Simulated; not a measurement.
A structure of ZnS 3C slid on a shuffle plane off equilibrium:

```
CELL_PARAMETERS angstrom
      3.84920     0.00000     0.00000
     -1.92460     3.33351     0.00000
      0.00000     1.11117    18.85718
ATOMIC_POSITIONS crystal
  Zn 0.00000 0.00000 0.00000
  S  0.97917 0.95833 0.12500
  Zn 0.30556 0.61111 0.16667
  S  0.28472 0.56944 0.29167
  Zn 0.61111 0.22222 0.33333
  S  0.59028 0.18056 0.45833
  Zn 0.91667 0.83333 0.50000
  S  0.89583 0.79167 0.62500
  Zn 0.22222 0.44444 0.66667
  S  0.20139 0.40278 0.79167
  Zn 0.52778 0.05556 0.83333
  S  0.67361 0.34722 0.95833
```

Method: PBE (plane waves to 420 eV, PAW). No spin–orbit coupling. Its k-point mesh 9×9×2, Fermi–Dirac width 0.01 eV.

Problem. What forces act on the atoms (eV/Å, in the order given)?

Solution. 
```
atom     Fx      Fy      Fz
----  -----  ------  ------
Zn1   0.000   0.185   0.070
S2    0.000  -0.063   0.083
Zn3   0.000   0.014  -0.070
S4    0.000  -0.005   0.066
Zn5   0.000   0.001  -0.066
S6    0.000   0.000   0.066
Zn7   0.000   0.002  -0.066
S8    0.000   0.014   0.060
Zn9   0.000   0.008  -0.064
S10   0.000   0.117   0.100
Zn11  0.000   0.407   0.280
S12   0.000  -0.681  -0.457
```
